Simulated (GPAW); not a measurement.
Worked example: self-consistent single point of NiSb₃ (Im-3, 16 atoms in the cell) in GPAW.

Method: LDA (Perdew-Wang 92), GPAW PAW datasets LDA (gpaw-data 1.0.1) (plane waves; GPAW).

```
NiSb3
1.0
   -4.59273     4.59273     4.59273
    4.59273    -4.59273     4.59273
    4.59273     4.59273    -4.59273
Ni Sb
4 12
Direct
  0.00000   0.00000   0.50000
  0.50000   0.50000   0.50000
  0.00000   0.50000   0.00000
  0.50000   0.00000   0.00000
  0.15873   0.82178   0.66305
  0.84127   0.17822   0.33695
  0.15873   0.49568   0.33695
  0.84127   0.50432   0.66305
  0.66305   0.15873   0.82178
  0.33695   0.84127   0.17822
  0.33695   0.15873   0.49568
  0.66305   0.84127   0.50432
  0.82178   0.66305   0.15873
  0.17822   0.33695   0.84127
  0.49568   0.33695   0.15873
  0.50432   0.66305   0.84127
```

Reference input (self-consistent single point, DFT LDA (Perdew-Wang 92), plane waves, GPAW PAW datasets LDA (gpaw-data 1.0.1)): mode = pw; ecut = 850 eV; xc = LDA; kpts = 3 3 3; mesh shift (steps) = 0 0 0; occupations.name = fermi-dirac; occupations.width = 0.1 eV; nbands = -24; symmetry.symmorphic = false; symmetry.tolerance = 0.0005; maxiter = 120. This run's input differs from it in these lines:

```diff
@@ -29,3 +29,3 @@
             kpts=(3, 3, 3),
-            occupations={'name': 'fermi-dirac', 'width': 0.1},
+            occupations={'name': 'fermi-dirac', 'width': 0.03},
             nbands=-24,
```

Output, abridged:

```
     iter     time        total  log10-change:
                         energy   eigst   dens
iter:   1 --:--:--  -106.141417
iter:   2 --:--:--  -101.728051   -0.11  -1.48
iter:   3 --:--:--   -98.672705   -0.72  -1.51
iter:   4 --:--:--  -101.739344   -1.33  -1.61
iter:   5 --:--:--   -98.734565   -1.65  -1.64
iter:   6 --:--:--  -107.030868   -0.82  -1.98
iter:   7 --:--:--  -103.332552   -2.18  -1.43
iter:   8 --:--:--  -104.509191   -2.26  -1.55
iter:   9 --:--:--   -97.774799   -0.97  -1.54
iter:  10 --:--:--   -97.835637   -2.00  -2.72
iter:  11 --:--:--   -97.815298c  -3.04  -2.64
iter:  12 --:--:--   -97.807579c  -3.13  -2.82
iter:  13 --:--:--   -97.807961c  -3.83  -2.96
iter:  14 --:--:--   -97.805927c  -3.56  -3.02
iter:  15 --:--:--   -97.803230c  -4.95  -3.18
iter:  16 --:--:--   -97.801880c  -4.59  -3.32
iter:  17 --:--:--   -97.801852c  -5.98  -3.61
iter:  18 --:--:--   -97.801783c  -5.66  -3.67
iter:  19 --:--:--   -97.801766c  -6.08  -3.84
iter:  20 --:--:--   -97.801741c  -6.50  -4.01c
iter:  21 --:--:--   -97.801741c  -7.42c -4.07c
Converged after 21 iterations.

Dipole moment: (-0.000000, 0.000000, 0.000000) |e|*Ang

Energy contributions relative to reference atoms: (reference = -2278791.619152)

Kinetic:         +1.890423
Potential:       +0.189908
External:        +0.000000
XC:            -102.106768
Entropy (-ST):   -0.023493
Local:           +2.236442
SIC:             +0.000000
--------------------------
Free energy:    -97.813488
Extrapolated:   -97.801741

Showing only first 2 kpts
 Kpt  Band  Eigenvalues  Occupancy
  0   120      6.33794    2.00000
  0   121      6.33794    2.00000
  0   122      6.89245    1.99995
  0   123      7.09087    1.96506

  1   120      6.72142    2.00000
  1   121      7.09881    1.95472
  1   122      7.43441    0.00120
  1   123      7.43881    0.00103

Fermi level: 7.21176

No gap
   [... lines left out ...]
 10 Sb    0.12784    0.05540   -0.00000
 11 Sb   -0.12784   -0.05540   -0.00000
 12 Sb   -0.00000    0.12784   -0.05540
 13 Sb   -0.00000   -0.12784    0.05540
 14 Sb   -0.00000    0.12784    0.05540
 15 Sb   -0.00000   -0.12784   -0.05540

Stress tensor:
     0.026668    -0.000000    -0.000000
    -0.000000     0.026668     0.000000
    -0.000000     0.000000     0.026668
Stress (GPa, Voigt): [ 4.2726  4.2726  4.2726  0.     -0.     -0.    ]
```

The run converged in 21 iterations. GPAW prints stress with tension positive. Against the reference run the free energy rises by 9.4 meV/atom, the pressure moves little (-4.29 to -4.27 GPa) and the largest force goes from 0.118 to 0.139 eV/Å. Both runs use the same 3×3×3 mesh, which is coarse for a metal at so narrow a smearing, so the change in force may partly reflect the k-point sampling.

The starting cell comes from a database of computed structures (which also holds hypothetical and non-ambient phases and stackings), without a prior relaxation at this level. Spin polarisation is off. With a pressure of about -4 GPa the cell is away from its equilibrium volume at this level.

Cost on one core of a shared machine: roughly 10 min.
